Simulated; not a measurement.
Sc, response to strain

Consider Sc in the hcp (Mg type) structure (space group P6_3/mmc, No. 194; a = 3.3179 Å, c = 5.1860 Å; relaxed with 0.1 eV smearing). Axes: x lies along a and z along c of the hexagonal cell.

Strains are applied to the cell and any free atomic positions relax.

All numbers come from PBE, without spin-orbit coupling.

Notes on the quantities. energy relative to the base: free energy F.

| change | energy relative to the base | volume per atom |
|---|---|---|
| base | 0 meV/atom | 24.72 Å³ |
| tensor shear ε_xz = +0.86 % | +0.7 meV/atom | 24.72 Å³ |
| tensor shear ε_xz = +1.43 % | +1.9 meV/atom | 24.72 Å³ |
| tensor shear ε_xz = +0.57 % | +0.3 meV/atom | 24.72 Å³ |
| tensor shear ε_xz = +0.29 % | +0.1 meV/atom | 24.72 Å³ |
| tensor shear ε_xz = +1.14 % | +1.2 meV/atom | 24.72 Å³ |
| tensor shear ε_xz = +2.00 % | +3.7 meV/atom | 24.71 Å³ |
| tensor shear ε_xz = +1.71 % | +2.7 meV/atom | 24.71 Å³ |

Whether these cells are dynamically stable was not tested. The final runs are not spin-polarised.
